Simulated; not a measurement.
What one layer a cell, next layer not shifted, start P-6m2 does to TaS2

The reference is TaS$_{2}$ (space group R3m, No. 160; a = 3.301 Å, c = 17.877 Å (hexagonal axes); a cell from a computed database, its experimental status unchecked; layered, stacked along the Cartesian z axis).

Modification: the layers are restacked (one layer a cell, next layer not shifted, start P-6m2; a/√3 is a third of the long diagonal of a hexagonal layer's cell, and shifts in brackets are in units of the in-plane vectors) and relaxed.

The values are results of PBE-D3(BJ), PAW, 420 eV (no SOC), earlier PAW set, not measurements. Settings: 16×16×7 k-points, 0.05 eV Fermi–Dirac smearing, for the changed cell.

| quantity | base | changed | shift |
|---|---|---|---|
| volume per atom | 18.74 Å³ | 20.37 Å³ | +1.624 Å³ |
| shortest interatomic distance | 2.465 Å | 2.468 Å | +0.003 Å |
| energy relative to the base (σ→0) (to 0.01 eV only: unlike meshes or grids) | 0.00 eV/atom | +0.03 eV/atom | +0.03 eV/atom |
| band gap | zero | zero | – |
| gap between layers | – | 3.34 Å | – |
| layer repeat distance | – | 6.47 Å | – |

Stability against distortions was not tested. The final runs are not spin-polarised. An odd electron count without spin: TaS2. TaS2 has a high density of states at the Fermi level and may be magnetic at this level.
